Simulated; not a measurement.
Related cells compared by their band gap: four packings of the molecule fulvene (C₆H₆, an isomer of benzene).

Cell A: HC (P-1), 24 atoms in the cell; this is a structure built by hand that this text hasn't matched to a measured one, k-point mesh 6×6×5 on the run's own vectors.
```
CELL_PARAMETERS angstrom
      5.98463    -0.10207    -0.13912
      0.11923     6.20550    -0.02998
      0.35217     2.63368     6.53796
ATOMIC_POSITIONS crystal
  C  0.24902 0.91545 0.36983
  C  0.24948 0.76161 0.56358
  C  0.24982 0.50748 0.62989
  C  0.25101 0.41807 0.83711
  C  0.25120 0.60972 0.91229
  C  0.25027 0.81455 0.74997
  H  0.24884 0.10159 0.33483
  H  0.24885 0.85763 0.24158
  H  0.24941 0.41385 0.52687
  H  0.25165 0.23574 0.93518
  H  0.25191 0.58656 0.07262
  H  0.25010 0.98860 0.75190
  C  0.75098 0.08455 0.63017
  C  0.75052 0.23839 0.43642
  C  0.75018 0.49252 0.37011
  C  0.74899 0.58193 0.16289
  C  0.74880 0.39028 0.08771
  C  0.74973 0.18545 0.25003
  H  0.75116 0.89841 0.66517
  H  0.75115 0.14237 0.75842
  H  0.75059 0.58615 0.47313
  H  0.74835 0.76426 0.06482
  H  0.74809 0.41344 0.92738
  H  0.74990 0.01140 0.24810
```

Cell B: HC (P2₁/c), 48 atoms in the cell; this is a structure built by hand that this text hasn't matched to a measured one, k-point mesh 3×6×5 on the run's own vectors.
```
CELL_PARAMETERS angstrom
     11.65491     0.00000     0.05576
      0.00000     5.37574     0.00000
     -0.37196     0.00000     7.74881
ATOMIC_POSITIONS crystal
  C  0.89546 0.35944 0.83763
  C  0.79444 0.44113 0.76789
  C  0.77462 0.66488 0.66161
  C  0.66045 0.67801 0.61942
  C  0.60241 0.46345 0.69604
  C  0.68166 0.32240 0.78445
  H  0.90001 0.19142 0.91640
  H  0.97516 0.46032 0.81880
  H  0.84036 0.79583 0.62585
  H  0.61814 0.82310 0.54235
  H  0.51073 0.42664 0.68247
  H  0.66868 0.15147 0.85548
  C  0.10454 0.64056 0.16237
  C  0.20556 0.55887 0.23211
  C  0.22538 0.33512 0.33839
  C  0.33955 0.32199 0.38058
  C  0.39759 0.53655 0.30396
  C  0.31834 0.67760 0.21555
  H  0.09999 0.80858 0.08360
  H  0.02484 0.53968 0.18120
  H  0.15964 0.20417 0.37415
  H  0.38186 0.17690 0.45765
  H  0.48927 0.57336 0.31753
  H  0.33132 0.84853 0.14452
  C  0.10454 0.85944 0.66237
  C  0.20556 0.94113 0.73211
  C  0.22538 0.16488 0.83839
  C  0.33955 0.17801 0.88058
  C  0.39759 0.96345 0.80396
  C  0.31834 0.82240 0.71555
  H  0.09999 0.69142 0.58360
  H  0.02484 0.96032 0.68120
  H  0.15964 0.29583 0.87415
  H  0.38186 0.32310 0.95765
  H  0.48927 0.92664 0.81753
  H  0.33132 0.65147 0.64452
  C  0.89546 0.14056 0.33763
  C  0.79444 0.05887 0.26789
  C  0.77462 0.83512 0.16161
  C  0.66045 0.82199 0.11942
  C  0.60241 0.03655 0.19604
  C  0.68166 0.17760 0.28445
  H  0.90001 0.30858 0.41640
  H  0.97516 0.03968 0.31880
  H  0.84036 0.70417 0.12585
  H  0.61814 0.67690 0.04235
  H  0.51073 0.07336 0.18247
  H  0.66868 0.34853 0.35548
```

Cell C: HC (P2₁2₁2₁), 48 atoms in the cell; this is a structure built by hand that this text hasn't matched to a measured one, k-point mesh 7×2×6 on the run's own vectors.
```
CELL_PARAMETERS angstrom
      5.38085     0.00000     0.00000
      0.00000    15.23657     0.00000
      0.00000     0.00000     5.77573
ATOMIC_POSITIONS crystal
  C  0.10265 0.65982 0.12353
  C  0.98539 0.63348 0.31766
  C  0.06482 0.56303 0.47505
  C  0.89352 0.55685 0.64751
  C  0.69979 0.62337 0.60931
  C  0.75312 0.66906 0.41329
  H  0.02777 0.71214 0.01553
  H  0.27641 0.62949 0.06873
  H  0.23131 0.52387 0.45139
  H  0.89223 0.51033 0.79012
  H  0.53960 0.63298 0.72098
  H  0.64788 0.72326 0.34046
  C  0.39735 0.34018 0.62353
  C  0.51461 0.36652 0.81766
  C  0.43518 0.43697 0.97505
  C  0.60648 0.44315 0.14751
  C  0.80021 0.37663 0.10931
  C  0.74688 0.33094 0.91329
  H  0.47223 0.28786 0.51553
  H  0.22359 0.37051 0.56873
  H  0.26869 0.47613 0.95139
  H  0.60777 0.48967 0.29012
  H  0.96040 0.36702 0.22098
  H  0.85212 0.27674 0.84046
  C  0.60265 0.84018 0.87647
  C  0.48539 0.86652 0.68234
  C  0.56482 0.93697 0.52495
  C  0.39352 0.94315 0.35249
  C  0.19979 0.87663 0.39069
  C  0.25312 0.83094 0.58671
  H  0.52777 0.78786 0.98447
  H  0.77641 0.87051 0.93127
  H  0.73131 0.97613 0.54861
  H  0.39223 0.98967 0.20988
  H  0.03960 0.86702 0.27902
  H  0.14788 0.77674 0.65954
  C  0.89735 0.15982 0.37647
  C  0.01461 0.13348 0.18234
  C  0.93518 0.06303 0.02495
  C  0.10648 0.05685 0.85249
  C  0.30021 0.12337 0.89069
  C  0.24688 0.16906 0.08671
  H  0.97223 0.21214 0.48447
  H  0.72359 0.12949 0.43127
  H  0.76869 0.02387 0.04861
  H  0.10777 0.01033 0.70988
  H  0.46040 0.13298 0.77902
  H  0.35212 0.22326 0.15954
```

Cell D: HC (Pna2₁), 48 atoms in the cell; this is a structure built by hand that this text hasn't matched to a measured one, k-point mesh 3×6×5 on the run's own vectors.
```xyz
48
Lattice="10.9190 0.0000 0.0000 0.0000 6.0199 0.0000 0.0000 0.0000 7.3043" Properties=species:S:1:pos:R:3 pbc="T T T"
C      8.1744     0.6055     6.9430
C      9.0982     5.6948     6.6270
C      9.1233     4.3029     7.1044
C     10.2455     3.7148     6.6085
C     10.9796     4.6949     5.7949
C     10.2956     5.8703     5.7897
H      8.2285     1.6227     6.5566
H      7.3465     0.3756     0.3089
H      8.3616     3.8573     0.4326
H     10.5647     2.6887     6.7761
H      1.0057     4.4997     5.2964
H     10.5769     0.7672     5.2780
C      2.7445     5.4143     3.2909
C      1.8208     0.3251     2.9749
C      1.7956     1.7170     3.4522
C      0.6735     2.3051     2.9563
C     -0.0607     1.3250     2.1427
C      0.6233     0.1496     2.1376
H      2.6904     4.3972     2.9044
H      3.5725     5.6443     3.9610
H      2.5573     2.1626     4.0848
H      0.3543     3.3312     3.1240
H      9.9133     1.5202     1.6442
H      0.3421     5.2527     1.6259
C      8.2040     3.6155     3.2909
C      7.2803     2.6849     2.9749
C      7.2551     1.2929     3.4522
C      6.1330     0.7049     2.9563
C      5.3988     1.6849     2.1427
C      6.0828     2.8604     2.1376
H      8.1499     4.6327     2.9044
H      9.0320     3.3855     3.9610
H      8.0168     0.8473     4.0848
H      5.8137     5.6987     3.1240
H      4.4538     1.4898     1.6442
H      5.8016     3.7771     1.6259
C      2.7149     2.4044     6.9430
C      3.6387     3.3350     6.6270
C      3.6638     4.7270     7.1044
C      4.7860     5.3150     6.6085
C      5.5201     4.3350     5.7949
C      4.8362     3.1595     5.7897
H      2.7691     1.3872     6.5566
H      1.8870     2.6344     0.3089
H      2.9022     5.1726     0.4326
H      5.1052     0.3212     6.7761
H      6.4652     4.5301     5.2964
H      5.1174     2.2428     5.2780
```

Computed with an electronic-structure code (plane waves, PAW), the program's default PAW set, cutoff 420 eV, 500 eV for r2SCAN. The structures are at rest with PBE+D3(BJ); other levels are single points on them. HSE06 runs on coarser k-point meshes, which give the PBE gaps of the finer ones within 0.03 eV. Neutral cells; Fermi-Dirac smearing of at most 0.05 eV in the solids, energies taken to zero width. The lattices are those relaxed with PBE+D3(BJ), so at other levels the solids can be strained, which adds to the spread. Larger cells are relaxed from a start prepared with the learned potential CHGNet, on a coarser mesh till forces fall under 0.03 eV/Å, which some starts already meet. Cells are local rest points, mostly with their start's symmetry. A dispersion term ran beside these levels; it doesn't touch the electrons. Gaps are highest filled to lowest empty Kohn-Sham level on the run's k-point mesh, states of defects and surfaces included; edges off the mesh make the true gap smaller, and under 0.08 eV counts as none; a gap is called direct where the least direct separation is within 0.02 eV of it.

Task: Predict the band gap (eV) of each cell with PBE.

Result: 
```csv
cell,PBE
A,1.55
B,1.91
C,1.86
D,1.96
```

With PBE the value is lowest for A and highest for D.

Task: And at the other levels?

Result: 
| system | r2SCAN | HSE06 |
|---|---|---|
| A | 1.72 | 2.50 |
| B | 2.09 | 2.95 |
| C | 2.04 | 2.88 |
| D | 2.14 | 2.97 |

With r2SCAN the value is lowest for A and highest for D. With HSE06 the value is lowest for A; B and D are too close to rank, since the coarser mesh can shift gaps by up to about 0.03 eV.

The program is a quantum-chemistry and plane-wave code.
